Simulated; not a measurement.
Consider a (11-20) superlattice of 8 layers of AlN and 2 of GaN (both in the wurtzite type), in-plane lattice that of AlN; the cell holds Al16N20Ga4.

Level of theory: PBE (plane waves to 420 eV, PAW). Spin–orbit coupling is left out; PBE gaps are too small against experiment. Its k-point mesh 5×5×2, Fermi–Dirac width 0.01 eV.

Question: Predict its period and gap.

Answer: 
```
Quantity                                                                                         Result
----------------------------------------------------------------------  -------------------------------
period                                                                                          15.81 Å
in-plane lattice vector                                                                         5.422 Å
strain of bulk GaN held on this lattice, in plane and along the normal  -2.73 and -4.30 %, then +2.47 %
PBE gap of the superlattice over the mesh and listed points off it                              3.38 eV
```
